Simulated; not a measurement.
The reference is CdS in the wurtzite structure (space group P6_3mc, No. 186; a = 4.196 Å, c = 6.830 Å). Axes: x lies along a and z along c of the hexagonal cell.

Modification: a pure shear with ε_yz = ε_zy = 0.0101; the atoms relax in the strained cell.

Levels (PAW): PBE (420 eV, spin-orbit coupling left out); PBE+SOC (420 eV, noncollinear with spin-orbit coupling).

The geometry is relaxed with PBE.

- PBE lowest conduction level above the VBM at special points = Γ 1.09 eV; A 2.74 eV; M₂ 3.38 eV; L₂ 3.41 eV
- PBE pressure = 0.0 kbar
- PBE electron mass = 0.12 mₑ along z, 0.13 mₑ across (at Γ)

Q: How does going to PBE+SOC change the lowest conduction level above the VBM at special points, pressure and electron mass?

A: The lowest conduction level above the VBM at special points goes from Γ 1.09 eV; A 2.74 eV; M₂ 3.38 eV; L₂ 3.41 eV to Γ 1.08 eV; A 2.72 eV; M₂ 3.37 eV; L₂ 3.40 eV; the pressure stays essentially unchanged (0.0 kbar against -0.6 kbar); the electron mass remains 0.12 mₑ along z, 0.13 mₑ across (at Γ).

Single points use the geometry relaxed with PBE. The spin-orbit shifts are approximate. The levels and masses belong to the bands next to the band gap. Effective masses come from finite differences of ±0.01 Å⁻¹. Stability against distortions was not tested. Labels are those of the standard path for the cell's own space group.
